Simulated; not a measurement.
Surface: Si(100) 2x1 dimer surface, one row of 4 dimers, 5 layers, bottom layer H-capped and fixed, every top atom capped by H; cell 7.7 x 15.3 Å; two neighbouring H replaced by OH; about 5 Å thick over the host's atoms, 24 atoms held; the lower dihydride is canted and the layers over it are shifted sideways by a few tenths of an Å, alike in all states. These are PBE-D3(BJ) (plane waves to 420 eV, PAW) values and carry that method's errors. k mesh 2 x 1 x 1. The slab states were run without spin polarisation. Slab thickness, cell and mesh are as stated and are not converged limits. No zero-point or entropy terms are included. Each state was relaxed from one prepared geometry.

One AlH3 a cell is brought to Si(100)-2x1:H with two OH. Relaxed result near the molecule:

```
atom    x (Å)   y (Å)   z (Å)
------  -----  ------  ------
Si(34)  4.064   8.320   7.450
Si(36)  8.699  10.232   6.418
Si(38)  4.721  10.266   6.364
H(60)   8.801  12.143   9.027
H(61)   4.616  12.111   9.018
O(62)   4.437   8.369   9.173
H(63)   3.589   8.337   9.680
O(64)   9.288   8.258   9.265
H(65)   8.393   8.143   9.693
Al(a0)  6.009   9.213   9.884
H(a1)   5.468  10.088  11.102
H(a2)   6.998   7.970  10.262
H(a3)   6.558   9.928   8.535
```

**Question.** What is the adsorption energy against the free AlH3 and the slab before, and how much of it is dispersion?

**Answer.** -1.56 eV (negative: bound); the D3 term gives -0.35 eV of it. Bonds to the surface: O(62)-Al(a0) 1.92 Å.

Here AlH3 is the monomer.
